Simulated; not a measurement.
Consider the following.

End structure of N on the 1x1 (101) (indexed on the two-atom tetragonal cell) surface of TiAl (cut with top plane Al + Ti), one in a 2x1 cell, started at the site 'bridge Ti-Ti (span 2.8 Å)':

```yaml
crystal:
  lattice:
    - [5.65099, 0.00000, 0.00000]
    - [0.00000, 4.95231, 0.00000]
    - [0.00000, 0.00000, 26.00000]
  atoms:
    - { symbol: Al, position: [0.00000, 0.66085, 0.36361] }
    - { symbol: Al, position: [0.50000, 0.66085, 0.36361] }
    - { symbol: Ti, position: [0.25000, 0.16285, 0.36891] }
    - { symbol: Ti, position: [0.75000, 0.16285, 0.36891] }
    - { symbol: Al, position: [0.00000, 0.34787, 0.45491] }
    - { symbol: Al, position: [0.50000, 0.34787, 0.45491] }
    - { symbol: Ti, position: [0.25000, 0.84801, 0.45596] }
    - { symbol: Ti, position: [0.75000, 0.84801, 0.45596] }
    - { symbol: Al, position: [0.00000, 0.01862, 0.54616] }
    - { symbol: Al, position: [0.50000, 0.01912, 0.54516] }
    - { symbol: Ti, position: [0.25103, 0.52069, 0.54364] }
    - { symbol: Ti, position: [0.74897, 0.52069, 0.54364] }
    - { symbol: Al, position: [0.00000, 0.68411, 0.63578] }
    - { symbol: Al, position: [0.50000, 0.70473, 0.63506] }
    - { symbol: Ti, position: [0.24564, 0.20036, 0.63662] }
    - { symbol: Ti, position: [0.75436, 0.20036, 0.63662] }
    - { symbol: N, position: [0.00000, 0.34604, 0.67504] }
```

Set-up: 17 atoms, 7.1 Å thick at the start under the adsorbate (thin: gaps and levels are the slab's own); mesh 5x6x1; 0.1 eV smearing; dipole correction on; 8 atoms held, the rest relaxed; start symmetry kept, larger cells not searched; no spin, no spin-orbit, no U, no dispersion correction. At the end it is bonded to Al + 2 Ti. In PBE it is, or lies within 0.03 eV of, the lowest of the starts that converged.

A negative adsorption energy means that the adsorbate is more stable on the surface than in its reference.

Q: What is the computed change of the work function (unnamed code with PBE)?

A: 0.68 eV

Q: Predict the adsorption energy against ½ N2(g) from PBE.

A: -1.96 eV

Q: What change of the step from the bottom to the top vacuum level, against the clean slab does PBE give?

A: 0.69 eV

Q: Predict the work function of the top face from PBE.

A: 4.98 eV
